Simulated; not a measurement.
Base system: AlN in the zinc blende structure (space group F-43m, No. 216; a = 4.403 Å). Axes: x, y, z lie along the cube axes.

Method: PBE, PAW, 420 eV (no SOC).

For the base:

The shortest interatomic distance is 1.907 Å and the smallest direct gap is 3.98 eV. The valley order comes out as X along ⟨100⟩ 3.31 eV; Γ 3.98 eV.

One thing is altered: the cell is stretched by 2.00 % along z with no lateral relaxation, atoms relaxed at fixed cell.

Task: How does this affect the shortest interatomic distance, smallest direct gap and valley order?

Result: The shortest interatomic distance increases by 0.0128 Å (1.907 Å → 1.919 Å); the smallest direct gap drops by 0.201 eV to 3.77 eV; the valley order (the lowest conduction-band minima on the path, energy above the VBM, named in the base's zone) becomes X along [010] 3.24 eV; X along [001] 3.33 eV; Γ 3.77 eV (base: X along ⟨100⟩ 3.31 eV; Γ 3.98 eV).

The cells carry an imposed strain or load. Whether these cells are dynamically stable was not tested. This is not the structure that AlN has at room temperature and ambient pressure.
